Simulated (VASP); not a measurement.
**NaCl: transverse stress against strain**

NaCl (rock salt, Fm-3m, 22.893 Å³/atom and stress up to 0.13 GPa in the relaxed cell, cube axes along x, y and z) under an equal strain ε along x and y, with z held. PBE in VASP (plane waves, PAW), 480 eV, 10×10×10 Γ-centred mesh, Gaussian smearing 0.05 eV; ions are relaxed, or left where forces stay under 0.02 eV/Å, within the symmetry of each cell. Stress is positive for a compressed cell.

Here s stands for strain and y for stress zz.

```
strain (%)  stress zz (GPa)
----------  ---------------
-1.50                  0.50
-1.00                  0.38
-0.50                  0.25
0.00                   0.13
0.50                   0.01
1.00                  -0.11
1.50                  -0.22
3.00                      ?
```

The 7 complete rows are fitted with a straight line, y against s. Means: s 0, y 0.134. About the means, the sum of products is -1.6900 and the sum of squares of s is 7.0000; the slope is their ratio. Least squares gives y = 0.134 - 0.2414·s. Residuals (row less fit): 0.004, 0.005, -0.005, -0.004, -0.003, -0.003, 0.008; standard error 0.006 (degrees of freedom: 5). The slope gives the elastic constant 2C12 = 24.1 ± 0.2 GPa (± standard error of the fit, which holds the terms cut off).

Question: What does the fit predict for y at s = 3.00, and how far is the calculated value from it?

Answer: y = 0.134 - 0.2414 × 3.0 = -0.590 GPa. The calculation gives -0.55 GPa, 0.040 GPa above the prediction (3.8 % of the range of y in the table). The row lies outside the fitted rows, so this is an extrapolation. The scatter of the fitted rows lies at the last printed digit.

A polynomial of degree 2 through the 12 other runs of the series gives -0.55 there, so most of the miss is curvature that the fit leaves out. Rows are the converged runs of the series near zero and its far end, less any whose ions stayed unrelaxed beside relaxed ones; series whose fitted rows scatter by over a few per cent of the range, as at a crossing or softening among them, aren't shown in this form. Most that stay on the fit to the last digits aren't either.
